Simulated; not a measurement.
TaN: response to strain

Take TaN in the rock salt structure (space group Fm-3m, No. 225; a = 4.4170 Å) as the base. Axes: x, y, z lie along the cube axes.

Strains are applied to the cell and any free atomic positions relax; under stress the whole cell relaxes.

Levels (PAW): PBE (420 eV, no spin-orbit coupling); r2SCAN (500 eV, without spin-orbit coupling); PBE+SOC (420 eV, spin-orbit coupling included).

Pressures by level, all at the geometries relaxed with PBE:

```json
[
 {"case": "base", "PBE": "0.0 GPa", "r2SCAN": "-4.8 GPa", "PBE+SOC": "0.0 GPa"},
 {"case": "isotropic strain −1.91 %", "PBE": "21.7 GPa", "r2SCAN": "16.9 GPa", "PBE+SOC": "21.5 GPa"},
 {"case": "uniaxial strain ε_zz = +1.85 %", "PBE": "-5.5 GPa", "r2SCAN": "-10.4 GPa", "PBE+SOC": "-5.6 GPa"},
 {"case": "uniaxial stress, 3 GPa tension along z", "PBE": "-1.0 GPa", "r2SCAN": "-5.8 GPa", "PBE+SOC": "-1.0 GPa"},
 {"case": "strain tensor (xx, yy, zz, yz, xz, xy) = (−0.40, −0.81, −1.97, −0.09, +0.93, −0.05) %", "PBE": "11.6 GPa", "r2SCAN": "6.8 GPa", "PBE+SOC": "11.4 GPa"},
 {"case": "strain tensor (xx, yy, zz, yz, xz, xy) = (+0.45, −0.19, −1.74, +0.90, −0.20, −0.33) %", "PBE": "5.5 GPa", "r2SCAN": "0.7 GPa", "PBE+SOC": "5.4 GPa"}
]
```

Single points use the geometry relaxed with PBE. Their cutoffs differ, which shifts pressures a little. The spin-orbit shifts are approximate. Stability under load was not tested beyond the relaxation. The runs without spin-orbit coupling are not spin-polarised. This is not the structure that TaN has at room temperature and ambient pressure.
